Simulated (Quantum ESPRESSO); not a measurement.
# A self-consistent single point of P₂O₅ (Pnma, 28 atoms in the cell) with Quantum ESPRESSO

Computed with PBEsol, GBRV 1.5 ultrasoft (PBESOL) pseudopotentials (plane waves; Quantum ESPRESSO).

This input was run:

```fortran
&control
   calculation = 'scf',
   prefix = 'pwscf',
   outdir = './tmp',
   pseudo_dir = './',
   tprnfor = .true.,
   tstress = .true.,
/
&system
   ibrav = 0,
   nat = 28,
   ntyp = 2,
   ecutwfc = 40,
   ecutrho = 200,
   occupations = 'fixed',
   nbnd = 84,
/
&electrons
   conv_thr = 1.0d-8,
/
ATOMIC_SPECIES
P     30.9738  p_pbesol_v1.5.uspp.F.UPF
O     15.9990  o_pbesol_v1.2.uspp.F.UPF
ATOMIC_POSITIONS alat
P     0.2454000000    0.1330017440    0.5603835144
P     0.7546000000    0.3990052320    0.2236766971
P     0.2546000000    0.3990052320    0.1683534086
P     0.7454000000    0.1330017440    0.6157068029
P     0.4016000000    0.1330017440    0.2745935673
P     0.5984000000    0.3990052320    0.5094666443
P     0.0984000000    0.3990052320    0.6666236731
P     0.9016000000    0.1330017440    0.1174365385
O     0.2787800000    0.1330017440    0.3926181509
O     0.7212200000    0.3990052320    0.3914420606
O     0.2212200000    0.3990052320    0.0005880452
O     0.7787800000    0.1330017440    0.7834721664
O     0.3645000000    0.1330017440    0.6621858923
O     0.6355000000    0.3990052320    0.1218743193
O     0.1355000000    0.3990052320    0.2701557865
O     0.8645000000    0.1330017440    0.5139044251
O     0.5523200000    0.1330017440    0.3217626296
O     0.4476800000    0.3990052320    0.4622975819
O     0.9476800000    0.3990052320    0.7137927354
O     0.0523200000    0.1330017440    0.0702674762
O     0.1389800000    0.5312302458    0.5673616503
O     0.8610200000    0.0007767302    0.2166985613
O     0.3610200000    0.0007767302    0.1753315445
O     0.6389800000    0.5312302458    0.6087286670
O     0.6389800000    0.2667802182    0.6087286670
O     0.3610200000    0.2652267578    0.1753315445
O     0.8610200000    0.2652267578    0.2166985613
O     0.1389800000    0.2667802182    0.5673616503
K_POINTS automatic
3 5 3  0 0 0
CELL_PARAMETERS angstrom
   9.1915900000     0.0000000000     0.0000000000
   0.0000000000     4.8899900000     0.0000000000
   0.0000000000     0.0000000000     7.2067600000
```

Output (repeated stretches shortened):

```
     Message from routine setup:
     using ibrav=0 with symmetry is DISCOURAGED, use correct ibrav instead
     G-vector sticks info
     --------------------
     sticks:   dense  smooth     PW     G-vecs:    dense   smooth      PW
     Sum        2547    2045    563               104419    74675   10939

     bravais-lattice index     =            0
     lattice parameter (alat)  =      17.3696  a.u.
     unit-cell volume          =    2185.9251 (a.u.)^3
     number of atoms/cell      =           28
     number of atomic types    =            2
     number of electrons       =       160.00
     number of Kohn-Sham states=           84
     kinetic-energy cutoff     =      40.0000  Ry
     charge density cutoff     =     200.0000  Ry
     scf convergence threshold =      1.0E-08
     mixing beta               =       0.7000
     number of iterations used =            8  plain     mixing
     Exchange-correlation= SLA  PW   PSX  PSC
                           (   1   4  10   8   0   0   0)

     crystal axes: (cart. coord. in units of alat)
               a(1) = (   1.000000   0.000000   0.000000 )
               a(2) = (   0.000000   0.532007   0.000000 )
               a(3) = (   0.000000   0.000000   0.784060 )

     reciprocal axes: (cart. coord. in units 2 pi/alat)
               b(1) = (  1.000000  0.000000  0.000000 )
               b(2) = (  0.000000  1.879675  0.000000 )
               b(3) = (  0.000000  0.000000  1.275412 )

     ./p_pbesol_v1.5.uspp.F.UPF
     Pseudo is Ultrasoft + core correction, Zval =  5.0
     Using radial grid of  903 points,  6 beta functions with:
     Q(r) pseudized with  8 coefficients,  rinner =    1.300   1.300   1.300
                                                       1.300   1.300

     ./o_pbesol_v1.2.uspp.F.UPF
     Pseudo is Ultrasoft + core correction, Zval =  6.0
     Using radial grid of  737 points,  5 beta functions with:
   [... lines left out ...]

     number of k points=    12
                       cart. coord. in units 2pi/alat
        k(    1) = (   0.0000000   0.0000000   0.0000000), wk =   0.0444444
        k(    2) = (   0.0000000   0.0000000   0.4251374), wk =   0.0888889
        k(    3) = (   0.0000000   0.3759349   0.0000000), wk =   0.0888889
        k(    4) = (   0.0000000   0.3759349   0.4251374), wk =   0.1777778
        k(    5) = (   0.0000000   0.7518698   0.0000000), wk =   0.0888889
        k(    6) = (   0.0000000   0.7518698   0.4251374), wk =   0.1777778
        k(    7) = (   0.3333333   0.0000000   0.0000000), wk =   0.0888889
        k(    8) = (   0.3333333   0.0000000   0.4251374), wk =   0.1777778
        k(    9) = (   0.3333333   0.3759349   0.0000000), wk =   0.1777778
        k(   10) = (   0.3333333   0.3759349   0.4251374), wk =   0.3555556
        k(   11) = (   0.3333333   0.7518698   0.0000000), wk =   0.1777778
        k(   12) = (   0.3333333   0.7518698   0.4251374), wk =   0.3555556

     Dense  grid:   104419 G-vectors     FFT dimensions: (  80,  48,  64)

     Smooth grid:    74675 G-vectors     FFT dimensions: (  72,  40,  60)

     Initial potential from superposition of free atoms

     starting charge     159.9987, renormalised to     160.0000
     Self-consistent Calculation

     iteration #  1     ecut=    40.00 Ry     beta= 0.70
     Davidson diagonalization with overlap
     ethr =  1.00E-02,  avg # of iterations =  2.0

     total energy              =    -766.42790683 Ry
     estimated scf accuracy    <       6.98504038 Ry

     iteration #  2     ecut=    40.00 Ry     beta= 0.70
     Davidson diagonalization with overlap
     ethr =  4.37E-03,  avg # of iterations =  3.1

     total energy              =    -768.49281017 Ry
     estimated scf accuracy    <       6.28145531 Ry

     iteration #  3     ecut=    40.00 Ry     beta= 0.70
     Davidson diagonalization with overlap
     ethr =  3.93E-03,  avg # of iterations =  2.0

     total energy              =    -769.49783803 Ry
     estimated scf accuracy    <       0.20647845 Ry

   [... 7 blocks of this kind left out ...]

     iteration # 11     ecut=    40.00 Ry     beta= 0.70
     Davidson diagonalization with overlap
     ethr =  4.47E-10,  avg # of iterations =  3.0

     total energy              =    -769.58893984 Ry
     estimated scf accuracy    <       0.00000021 Ry

     iteration # 12     ecut=    40.00 Ry     beta= 0.70
     Davidson diagonalization with overlap
     ethr =  1.30E-10,  avg # of iterations =  3.0
     End of self-consistent calculation

          k = 0.0000 0.0000 0.0000 (  9343 PWs)   bands (ev):

   -19.2130 -19.1173 -18.4244 -18.4189 -17.6146 -17.5510 -16.1969 -16.1847
   -16.1573 -16.1573 -16.1562 -16.1333 -14.8786 -14.8106 -14.5543 -14.3267
   -14.1201 -14.0716 -14.0657 -13.9347  -9.8133  -9.7643  -8.2364  -8.1684
    -6.5371  -6.5128  -5.2808  -5.2122  -5.0918  -4.9270  -4.7093  -4.6883
    -2.5113  -1.9752  -1.8935  -1.7201  -1.7193  -1.6375  -1.3453  -1.3403
    -1.3396  -1.2649  -1.1723  -1.1209  -0.4647  -0.4549  -0.2853  -0.2528
     0.0929   0.2026   0.2593   0.3321   0.4438   0.5800   0.5996   0.6572
     0.8642   0.9119   1.0789   1.3522   1.3762   1.4118   1.5660   1.6160
     2.0746   2.2903   2.4035   2.4289   2.5969   2.6002   2.6320   2.7263
     2.8656   2.9061   2.9411   2.9632   3.1240   3.2000   3.2341   3.4058
     8.9470   9.4623  10.3093  10.4933

          k = 0.0000 0.0000 0.4251 (  9368 PWs)   bands (ev):

   -19.0888 -18.9982 -18.7489 -18.6761 -17.1991 -17.1251 -16.5314 -16.4723
   -16.1871 -16.1778 -16.1675 -16.1639 -14.7240 -14.6511 -14.5879 -14.4241
   -14.0950 -14.0771 -14.0322 -13.9646  -9.5131  -9.4623  -8.7791  -8.7122
    -6.0870  -6.0451  -5.4907  -5.4679  -5.0136  -4.8605  -4.8341  -4.7304
    -2.4262  -2.2442  -1.7981  -1.7704  -1.4949  -1.4652  -1.3154  -1.2878
    -1.1828  -1.1561  -1.1492  -1.1126  -0.7746  -0.7248  -0.4864  -0.3551
     0.0937   0.1814   0.3975   0.5436   0.6070   0.6791   0.7271   0.7448
     0.8184   0.8335   0.9891   1.2549   1.2696   1.3343   1.4950   1.6957
     2.1382   2.2576   2.4080   2.5127   2.5422   2.6411   2.6791   2.7339
     2.8000   2.8082   2.8179   2.9052   3.1347   3.1614   3.3147   3.4025
     9.3938   9.7484  10.1076  10.2040

   [... 10 blocks of this kind left out ...]

     highest occupied, lowest unoccupied level (ev):     3.4058    8.9470

!    total energy              =    -769.58893990 Ry
     estimated scf accuracy    <          9.0E-09 Ry

     The total energy is the sum of the following terms:
     one-electron contribution =    -339.04671340 Ry
     hartree contribution      =     254.85299534 Ry
   [... lines left out ...]

     convergence has been achieved in  12 iterations

     Forces acting on atoms (cartesian axes, Ry/au):

     atom    1 type  1   force =     0.00005261    0.00000000   -0.00030521
     atom    2 type  1   force =    -0.00005261    0.00000000    0.00030521
     atom    3 type  1   force =    -0.00005261   -0.00000000   -0.00030521
     atom    4 type  1   force =     0.00005261   -0.00000000    0.00030521
     atom    5 type  1   force =    -0.00310521    0.00000000    0.00576101
     atom    6 type  1   force =     0.00310521    0.00000000   -0.00576101
   [... 17 lines left out ...]
     atom   24 type  2   force =    -0.00997764    0.00043760    0.01497404
     atom   25 type  2   force =    -0.00997764   -0.00043760    0.01497404
     atom   26 type  2   force =     0.00997764    0.00043760   -0.01497404
     atom   27 type  2   force =     0.00997764    0.00043760    0.01497404
     atom   28 type  2   force =    -0.00997764   -0.00043760   -0.01497404

     Total force =     0.111721     Total SCF correction =     0.000197

          total   stress  (Ry/bohr**3)                   (kbar)     P=       59.27
   0.00048600   0.00000000   0.00000000           71.49        0.00        0.00
   0.00000000   0.00032040   0.00000000            0.00       47.13        0.00
   0.00000000   0.00000000   0.00040227            0.00        0.00       59.18

   JOB DONE.
```

The run converged in 12 iterations.

The starting cell comes from a database of computed structures (which also holds hypothetical and non-ambient phases and stackings), without a prior relaxation at this level. The atoms are not at rest at this level: forces reach about 0.9 eV/Å. The pressure of about 6 GPa therefore can't be put down to the cell volume alone, since unrelaxed positions also add to the stress.

Cost on one core of a shared machine: roughly 7 min.
